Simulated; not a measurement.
Step 11 of a relaxation of a melt-quenched model of amorphous Si₂₂O₂₂C₁₁N₁₁H₈. It is a model cell: composition and starting density were chosen by hand, and all elements were melted together.

```
CELL_PARAMETERS angstrom
      9.84473     0.00000     0.00000
      0.00000     9.84473     0.00000
      0.00000     0.00000     9.84473
ATOMIC_POSITIONS crystal
  Si 0.15774 0.29413 0.45359
  Si 0.58710 0.38003 0.54111
  Si 0.40453 0.96450 0.74597
  Si 0.87822 0.32189 0.63742
  Si 0.52043 0.78705 0.96143
  Si 0.79102 0.22196 0.90481
  Si 0.07590 0.25048 0.92374
  Si 0.30033 0.00230 0.44840
  Si 0.94915 0.68864 0.33689
  Si 0.27293 0.40147 0.97144
  Si 0.06988 0.90581 0.85675
  Si 0.40621 0.99945 0.12933
  Si 0.13855 0.84067 0.52607
  Si 0.79698 0.71602 0.81414
  Si 0.71400 0.58179 0.47719
  Si 0.25789 0.67800 0.08599
  Si 0.90780 0.81217 0.08975
  Si 0.51562 0.27326 0.08134
  Si 0.27263 0.59153 0.39948
  Si 0.53844 0.63285 0.21106
  Si 0.59842 0.18806 0.67793
  Si 0.45821 0.17886 0.36931
  O  0.43484 0.39722 0.00401
  O  0.66338 0.24982 0.00829
  O  0.08278 0.28268 0.29390
  O  0.43058 0.81937 0.82175
  O  0.21912 0.65332 0.24904
  O  0.41331 0.14858 0.05651
  O  0.39408 0.95140 0.58194
  O  0.85370 0.08545 0.27717
  O  0.22498 0.69940 0.52128
  O  0.97133 0.67661 0.16800
  O  0.20579 0.45179 0.46909
  O  0.91980 0.80250 0.90972
  O  0.65513 0.70907 0.89874
  O  0.21004 0.31653 0.83921
  O  0.53366 0.93185 0.04206
  O  0.21693 0.55653 0.97788
  O  0.01320 0.82335 0.41797
  O  0.87362 0.08057 0.95512
  O  0.53177 0.06995 0.77044
  O  0.52019 0.28141 0.24980
  O  0.08852 0.86616 0.69066
  O  0.54157 0.34918 0.70100
  C  0.45236 0.58581 0.37081
  C  0.69459 0.74552 0.23937
  C  0.89880 0.44153 0.78875
  C  0.00700 0.08021 0.89785
  C  0.96187 0.11815 0.50493
  C  0.19238 0.84484 0.00837
  C  0.91827 0.36667 0.91772
  C  0.76648 0.70037 0.35523
  C  0.17517 0.33086 0.20845
  C  0.90258 0.10484 0.38355
  C  0.77365 0.40785 0.50980
  N  0.26016 0.93736 0.07179
  N  0.43394 0.68901 0.07857
  N  0.74436 0.81886 0.13852
  N  0.54427 0.52744 0.46014
  N  0.29090 0.18217 0.44793
  N  0.41890 0.01413 0.30723
  N  0.86219 0.56512 0.76595
  N  0.02005 0.24440 0.55673
  N  0.76757 0.20559 0.72912
  N  0.56875 0.20362 0.50199
  N  0.16276 0.30901 0.07823
  H  0.61685 0.51133 0.16112
  H  0.27619 0.02132 0.80550
  H  0.77904 0.80377 0.69377
  H  0.03230 0.89736 0.08928
  H  0.95080 0.03365 0.57116
  H  0.00318 0.56379 0.39903
  H  0.79087 0.36004 0.41002
  H  0.90830 0.42772 0.01083
```

Level of theory: PBE, scalar-relativistic without spin-orbit coupling (plane waves to 420 eV, PAW). Sampling: the zone centre alone; Fermi-Dirac width 0.02 eV; collinear spin, started from a total moment of 1 μB (at the end a net moment of 1.0 μB, with unpaired spins of both signs, a broken-symmetry state; no other order was tried).

Predict the force on each atom.


```csv
atom,Fx,Fy,Fz
Si1,-0.08,0.03,-0.20
Si2,-0.05,-0.35,-0.02
Si3,-0.26,0.08,0.04
Si4,0.03,-0.10,0.00
Si5,-0.07,-0.04,-0.05
Si6,0.05,-0.05,0.01
Si7,-0.03,-0.03,0.08
Si8,-0.02,0.01,0.08
Si9,-0.03,0.07,0.02
Si10,0.04,-0.14,-0.04
Si11,-0.07,0.10,-0.20
Si12,0.42,-0.03,0.46
Si13,-0.01,0.06,0.07
Si14,0.04,-0.16,-0.36
Si15,-0.07,-0.03,-0.13
Si16,0.15,-0.15,0.02
Si17,-0.02,-0.05,0.11
Si18,-0.01,-0.01,-0.05
Si19,-0.13,-0.05,0.01
Si20,-0.05,0.00,-0.03
Si21,0.12,0.10,0.08
Si22,-0.19,0.06,-0.03
O23,0.00,0.03,0.04
O24,-0.01,0.01,-0.02
O25,0.01,-0.04,-0.04
O26,0.14,0.04,-0.05
O27,0.03,-0.07,-0.07
O28,-0.10,0.04,0.08
O29,0.06,-0.14,-0.01
O30,-0.03,0.03,0.15
O31,0.02,0.02,-0.19
O32,0.03,0.13,-0.08
O33,0.10,-0.09,0.09
O34,-0.04,-0.18,0.17
O35,0.06,0.05,0.07
O36,-0.03,0.04,0.01
O37,-0.12,-0.06,-0.09
O38,-0.06,0.06,-0.01
O39,-0.05,-0.11,-0.01
O40,-0.22,0.00,0.11
O41,-0.03,0.02,-0.02
O42,0.07,-0.05,0.03
O43,0.15,-0.08,-0.08
O44,-0.01,0.06,0.01
C45,-0.01,-0.10,-0.12
C46,-0.18,0.04,-0.10
C47,-0.01,0.06,-0.14
C48,0.27,-0.07,-0.16
C49,0.11,0.69,-0.67
C50,0.87,0.25,0.66
C51,0.01,0.06,-0.01
C52,0.21,0.06,0.10
C53,0.06,0.02,-0.02
C54,0.04,-0.02,-0.01
C55,-0.03,0.08,0.12
N56,-0.71,-0.46,-0.95
N57,0.06,-0.02,0.02
N58,0.23,-0.05,0.11
N59,0.09,0.17,0.12
N60,0.12,-0.03,0.14
N61,-0.10,0.01,-0.16
N62,-0.13,0.01,0.41
N63,-0.14,0.06,-0.03
N64,-0.02,0.05,-0.10
N65,0.05,0.10,-0.06
N66,-0.01,-0.06,0.03
H67,0.00,-0.02,-0.02
H68,0.18,0.08,-0.13
H69,0.05,0.07,0.05
H70,-0.68,0.67,0.43
H71,-0.11,-0.71,0.66
H72,0.01,0.00,-0.03
H73,0.02,0.02,-0.04
H74,-0.01,0.00,-0.04
```
(forces in eV/Å)
